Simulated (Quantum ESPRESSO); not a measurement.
# A self-consistent single point of TaCr₂ (Fd-3m, 6 atoms in the cell) with Quantum ESPRESSO

Method: LDA (PZ), GBRV 1.5 ultrasoft (LDA) pseudopotentials (plane waves; Quantum ESPRESSO).

The input file:

```fortran
&CONTROL
  calculation = 'scf'
  prefix = 'tacr2'
  outdir = './tmp/'
  pseudo_dir = './'
  tprnfor = .true.
  tstress = .true.
/
&SYSTEM
  ibrav = 2
  celldm(1) = 13.035160732
  nat = 6
  ntyp = 2
  ecutwfc = 50
  ecutrho = 400
  occupations = 'smearing'
  smearing = 'gauss'
  degauss = 0.0073499
/
&ELECTRONS
  conv_thr = 1e-10
  mixing_beta = 0.5
/
ATOMIC_SPECIES
Ta   180.9479  ta_lda_v1.uspp.F.UPF
Cr    51.9961  cr_lda_v1.5.uspp.F.UPF
ATOMIC_POSITIONS {crystal}
Ta    0.750000000    0.750000000    0.750000000
Ta    0.500000000    0.500000000    0.500000000
Cr    0.125000000    0.125000000    0.625000000
Cr    0.125000000    0.625000000    0.125000000
Cr    0.125000000    0.125000000    0.125000000
Cr    0.625000000    0.125000000    0.125000000
K_POINTS {automatic}
8 8 8  0 0 0
```

The program printed (abridged):

```
     G-vector sticks info
     --------------------
     sticks:   dense  smooth     PW     G-vecs:    dense   smooth      PW
     Sum        2347    1159    349                74969    26469    4279

     bravais-lattice index     =            2
     lattice parameter (alat)  =      13.0352  a.u.
     unit-cell volume          =     553.7187 (a.u.)^3
     number of atoms/cell      =            6
     number of atomic types    =            2
     number of electrons       =        82.00
     number of Kohn-Sham states=           49
     kinetic-energy cutoff     =      50.0000  Ry
     charge density cutoff     =     400.0000  Ry
     scf convergence threshold =      1.0E-10
     mixing beta               =       0.5000
     number of iterations used =            8  plain     mixing
     Exchange-correlation=  SLA  PZ   NOGX NOGC
                           (   1   1   0   0   0   0   0)

     crystal axes: (cart. coord. in units of alat)
               a(1) = (  -0.500000   0.000000   0.500000 )
               a(2) = (   0.000000   0.500000   0.500000 )
               a(3) = (  -0.500000   0.500000   0.000000 )

     reciprocal axes: (cart. coord. in units 2 pi/alat)
               b(1) = ( -1.000000 -1.000000  1.000000 )
               b(2) = (  1.000000  1.000000  1.000000 )
               b(3) = ( -1.000000  1.000000 -1.000000 )

     ./ta_lda_v1.uspp.F.UPF
     Pseudo is Ultrasoft + core correction, Zval = 13.0
     Using radial grid of  921 points,  7 beta functions with:
     Q(r) pseudized with  6 coefficients,  rinner =    1.300   1.300   1.300
                                                       1.300   1.300   1.300
                                                       1.300

     ./cr_lda_v1.5.uspp.F.UPF
     Pseudo is Ultrasoft + core correction, Zval = 14.0
     Using radial grid of  857 points,  6 beta functions with:
     Q(r) pseudized with  8 coefficients,  rinner =    0.950   0.950   0.950
                                                       0.950   0.950

     atomic species   valence    mass     pseudopotential
     Ta               13.00   180.94790     Ta( 1.00)
     Cr               14.00    51.99610     Cr( 1.00)

     48 Sym. Ops., with inversion, found (24 have fractional translation)

   Cartesian axes

     site n.     atom                  positions (alat units)
         1        Ta     tau(   1) = (  -0.7500000   0.7500000   0.7500000  )
         2        Ta     tau(   2) = (  -0.5000000   0.5000000   0.5000000  )
         3        Cr     tau(   3) = (  -0.3750000   0.3750000   0.1250000  )
         4        Cr     tau(   4) = (  -0.1250000   0.3750000   0.3750000  )
         5        Cr     tau(   5) = (  -0.1250000   0.1250000   0.1250000  )
         6        Cr     tau(   6) = (  -0.3750000   0.1250000   0.3750000  )

     number of k points=    29  Gaussian smearing, width (Ry)=  0.0073
                       cart. coord. in units 2pi/alat
        k(    1) = (   0.0000000   0.0000000   0.0000000), wk =   0.0039062
        k(    2) = (  -0.1250000   0.1250000  -0.1250000), wk =   0.0312500
        k(    3) = (  -0.2500000   0.2500000  -0.2500000), wk =   0.0312500
   [... 26 lines left out ...]

     Dense  grid:    74969 G-vectors     FFT dimensions: (  60,  60,  60)

     Smooth grid:    26469 G-vectors     FFT dimensions: (  48,  48,  48)

     Initial potential from superposition of free atoms

     starting charge      77.9981, renormalised to      82.0000

     negative rho (up, down):  1.940E-01 0.000E+00

     Self-consistent Calculation

     iteration #  1     ecut=    50.00 Ry     beta= 0.50
     Davidson diagonalization with overlap
     ethr =  1.00E-02,  avg # of iterations =  3.2

     negative rho (up, down):  1.956E-01 0.000E+00

     total energy              =    -984.89107053 Ry
     estimated scf accuracy    <       3.83408843 Ry

     iteration #  2     ecut=    50.00 Ry     beta= 0.50
     Davidson diagonalization with overlap
     ethr =  4.68E-03,  avg # of iterations =  3.9

     negative rho (up, down):  1.930E-01 0.000E+00

     total energy              =    -984.17862497 Ry
     estimated scf accuracy    <       7.06828234 Ry

     iteration #  3     ecut=    50.00 Ry     beta= 0.50
     Davidson diagonalization with overlap
     ethr =  4.68E-03,  avg # of iterations =  4.6

     negative rho (up, down):  1.944E-01 0.000E+00

     total energy              =    -985.38979417 Ry
     estimated scf accuracy    <       5.35662988 Ry

   [... 10 blocks of this kind left out ...]

     iteration # 14     ecut=    50.00 Ry     beta= 0.50
     Davidson diagonalization with overlap
     ethr =  2.13E-12,  avg # of iterations =  7.1

     negative rho (up, down):  1.963E-01 0.000E+00

     total energy              =    -985.84576473 Ry
     estimated scf accuracy    <       0.00000003 Ry

     iteration # 15     ecut=    50.00 Ry     beta= 0.50
     Davidson diagonalization with overlap
     ethr =  2.13E-12,  avg # of iterations =  5.2

     negative rho (up, down):  1.963E-01 0.000E+00

     End of self-consistent calculation

          k = 0.0000 0.0000 0.0000 (  3287 PWs)   bands (ev):

   -52.0933 -51.8819 -51.8819 -51.8819 -48.7582 -48.7015 -24.4200 -23.9409
   -23.9409 -23.9409 -23.7885 -23.7885 -23.3970 -23.3970 -23.3970 -23.2562
   -23.2562 -23.2562 -15.3565 -15.3565 -15.3565 -15.0629 -15.0629 -15.0629
    10.8893  14.3814  15.2563  15.2563  15.2563  16.3202  16.3202  16.3202
    16.9149  16.9149  17.0954  17.0954  18.3036  18.3036  18.3036  19.1683
    19.1683  19.1683  19.5923  19.5923  19.8854  19.8854  19.8854  21.2198
    21.2198

          k =-0.1250 0.1250-0.1250 (  3317 PWs)   bands (ev):

   -52.0874 -51.8880 -51.8819 -51.8819 -48.7568 -48.7031 -24.3934 -23.9328
   -23.9286 -23.9286 -23.7826 -23.7826 -23.4113 -23.4113 -23.3970 -23.2933
   -23.2611 -23.2611 -15.3592 -15.3592 -15.3517 -15.0697 -15.0597 -15.0597
    11.0923  14.4633  15.2600  15.2600  15.3337  16.0407  16.3273  16.3273
    16.9599  16.9599  17.2287  17.2287  18.0817  18.1839  18.1839  19.1674
    19.1815  19.1815  19.5748  19.5748  19.8686  19.9442  19.9442  20.3229
    21.1773

   [... 27 blocks of this kind left out ...]

     the Fermi energy is    18.9818 ev

!    total energy              =    -985.84576474 Ry
     estimated scf accuracy    <          6.9E-11 Ry
     smearing contrib. (-TS)   =      -0.00184263 Ry
     internal energy E=F+TS    =    -985.84392210 Ry

     The total energy is F=E-TS. E is the sum of the following terms:
     one-electron contribution =    -301.33246576 Ry
     hartree contribution      =     194.96255558 Ry
     xc contribution           =    -172.64732882 Ry
     ewald contribution        =    -706.82668310 Ry

     convergence has been achieved in  15 iterations

     negative rho (up, down):  1.963E-01 0.000E+00

     Forces acting on atoms (cartesian axes, Ry/au):

     atom    1 type  1   force =     0.00000000   -0.00000000    0.00000000
   [... zero for the other atoms too ...]

     Total force =     0.000000     Total SCF correction =     0.000000

     negative rho (up, down):  1.963E-01 0.000E+00
          total   stress  (Ry/bohr**3)                   (kbar)     P=     -107.68
  -0.00073199  -0.00000000   0.00000000         -107.68       -0.00        0.00
  -0.00000000  -0.00073199   0.00000000           -0.00     -107.68        0.00
   0.00000000   0.00000000  -0.00073199            0.00        0.00     -107.68

   JOB DONE.
```

The run converged in 15 iterations.

The starting cell comes from a database of computed structures (which also holds hypothetical and non-ambient phases and stackings), without a prior relaxation at this level. Spin polarisation is off. With a pressure of about -11 GPa the cell is away from its equilibrium volume at this level.

Cost on one core of a shared machine: roughly 2 min.
